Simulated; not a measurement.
Base system: TiTe2 in the CdI2 type structure (space group P-3m1, No. 164; a = 3.618 Å, c = 6.225 Å; layered, stacked along the Cartesian z axis).

The values are results of PBEsol-D3(BJ), PAW, 420 eV (no spin-orbit coupling), not measurements.

Base values:

```
Item                   Value
-------------------  -------
c/a ratio              1.721
Lattice parameter a  3.618 Å
```

One thing is altered: Co takes the place of Te on all its sites; the structure is relaxed again.

Tabulated Pauling electronegativity and covalent radius: Te 2.10, 1.38 Å; Co 1.88, 1.26 Å.

How does this affect the c/a ratio?

The c/a ratio increases by 0.717, from 1.721 to 2.438.

What does the calculation give for the lattice parameter a after the change?

The lattice parameter a drops by 1.079 Å to 2.539 Å.

The magnetic state is the one reached from the starting moments; the real material's order can differ, and small cells can't hold many antiferromagnetic ones. Stability against distortions was not tested. As relaxed here, TiCo2 is a hypothetical phase, not in the database extracts checked. Spin-polarised in the final run: TiCo2; the other runs are not. TiCo2 changed shape or symmetry markedly on relaxing and may have left the parent's structure type.
